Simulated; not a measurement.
Base system: an 8-atom supercell of Cu in the fcc (Cu type) structure (space group Fm-3m, No. 225; a = 3.630 Å) at its relaxed geometry.

(Cell as relaxed with PBE.)

Levels (PAW): PBE (420 eV, spin-orbit coupling left out); PBEsol (420 eV, no SOC).

Each level relaxes its own structure.

The change: one Cu atom is added in an open site, starting 1.81 Å from the nearest host atom, atoms relaxed at fixed cell, starting from a slightly rattled geometry.

```csv
quantity,PBE,PBEsol
final site of the added atom,14 Cu at 2.06–3.14 Å,14 Cu at 2.02–3.09 Å
largest displacement of a host atom from its site in the perfect cell,0.50 Å,0.49 Å
pressure,48.2 GPa,56.5 GPa
```

They agree on the final site of the added atom, with slightly shorter distances in PBEsol's smaller cell; PBE's pressure lies 8.3 GPa below PBEsol's. Neither level is exact; PBEsol is the comparison here, not a measurement.

In so small a cell the defect repeats every few ångströms: this is an ordered, compressed crystal of copper, not a dilute defect. All final runs are without spin polarisation.
